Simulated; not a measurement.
Spinel HgCr2O4 was calculated with PBE-D3(BJ) (plane waves, PAW).

Numerical settings: plane-wave cutoff 520 eV, 8×8×8 k mesh, Fermi–Dirac smearing 0.01 eV, spin-polarised with parallel moments, scalar-relativistic PAW data made under PBE.

Cell (relaxed at this level):

```
CELL_PARAMETERS angstrom
      0.00000     4.35693     4.35693
      4.35693     0.00000     4.35693
      4.35693     4.35693     0.00000
ATOMIC_POSITIONS crystal
  Cr 0.62500 0.12500 0.62500
  Cr 0.12500 0.62500 0.62500
  Cr 0.62500 0.62500 0.12500
  Cr 0.62500 0.62500 0.62500
  Hg 0.00000 0.00000 0.00000
  Hg 0.25000 0.25000 0.25000
  O  0.39632 0.81103 0.39632
  O  0.43897 0.85368 0.85368
  O  0.39632 0.39632 0.81103
  O  0.85368 0.43897 0.85368
  O  0.39632 0.39632 0.39632
  O  0.85368 0.85368 0.85368
  O  0.81103 0.39632 0.39632
  O  0.85368 0.85368 0.43897
```
Starting moments (μB, in the order of the record's atoms Cr Cr Cr Cr Hg Hg O O O O O O O O): 3.0 3.0 3.0 3.0 0.0 0.0 0.0 0.0 0.0 0.0 0.0 0.0 0.0 0.0.

**Question.** Estimate the bulk modulus B0 and pressure derivative B′ of the bulk modulus that the calculation returns.

**Answer.** 
bulk modulus B0: 167 GPa
pressure derivative B′ of the bulk modulus: 4.7

Note: the magnetic order was assumed, not searched for or taken from measurement; functionals without U or exact exchange can leave correlated insulators metallic, so the missing gap need not be real.

Spin–orbit coupling is not included; it can open a gap where bands touch, and shift volumes and moduli.

Static lattice: no zero-point or thermal effects.

The result took around 16 core-minutes (rough).
